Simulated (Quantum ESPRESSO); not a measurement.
# σxx against uniaxial strain in rock-salt ZrC (space group 225): C11 (Quantum ESPRESSO, PBE)

```xyz
2
Lattice="0.0000 2.3541 2.3541 2.3188 0.0000 2.3541 2.3188 2.3541 0.0000" Properties=species:S:1:pos:R:3 pbc="T T T"
Zr     0.0000     0.0000     0.0000
C      2.3188     2.3541     2.3541
```

Method: PBE, GBRV 1.5 ultrasoft (PBE) pseudopotentials (plane waves; Quantum ESPRESSO). Settings: ecutwfc = 52 Ry; ecutrho = 416 Ry; occupations = smearing; smearing = fermi-dirac; degauss = 0.0036749 Ry; potentials = {Zr: zr_pbe_v1.uspp.F.UPF, C: c_pbe_v1.2.uspp.F.UPF}; K_POINTS = automatic 24 24 24 0 0 0; conv_thr = 1e-10 Ry; mixing_beta = 0.3. The cell above is the first row's. The rows stretch one cube axis (x) by the strain ε and hold the other two. Stress is positive in tension. In all rows fractional positions and the k mesh are held.

| ε (%) | σxx (GPa) |
|---|---|
| -1.5 | -7.44 |
| -1.0 | -4.82 |
| -0.5 | -2.34 |
| 0.0 | 0.02 |
| 0.5 | 2.25 |
| 1.0 | 4.36 |
| 1.5 | 6.35 |
| 2.0 | ? |

The 7 complete rows are fitted with a parabola, σxx against ε. Least squares gives σxx = 0.019 + 4.5943·ε - 0.2505·ε². Residuals (row less fit): -0.004, 0.006, 0.001, 0.001, -0.004, -0.003, 0.003; standard error 0.004 (degrees of freedom: 4). The slope at ε = 0, 4.5943 GPa per cent, gives C11 ≈ 100 × 4.5943 = 459 GPa, for the static lattice.

Q: What does the fit predict for σxx at ε = 2.0, and how far is the calculated value from it?

A: σxx = 0.019 + 4.5943 × 2.0 - 0.2505 × 2.0² = 8.206 GPa. The calculation gives 8.24 GPa, 0.034 GPa above the prediction (0.2 % of the range of σxx in the table). The row lies outside the fitted rows, so this is an extrapolation. From the scatter of the fitted rows alone, a prediction at this place has a standard error of 0.008 GPa, so the miss is 4.1 times that.

Carrying the step between the two nearest rows on in a straight line would have given 8.34, off by 0.10; series whose last step already gives the withheld value aren't shown. The reference cell has the volume at which an earlier scan in this program and functional put its minimum by a fit. The runs keep the symmetry of the cell, so they don't test it for distortions. The unstrained cell stands at a pressure of -0.02 GPa, and the constants belong to that pressure. By symmetry this strain leaves no force on the atoms; the largest in the rows is 0.000 eV/Å. Without a gap such slopes are sensitive to mesh and smearing. Cutoffs and mesh are single choices, not tested for convergence of this quantity. Series with a scatter that would blur these digits, or in which a gap closes, are not shown. Strain series were run only where this level's volume lies within 10 % of a first guess from the measured size.

Terms beyond the fitted order, or numerical noise in single rows, can give a miss of this size; the table doesn't tell which.
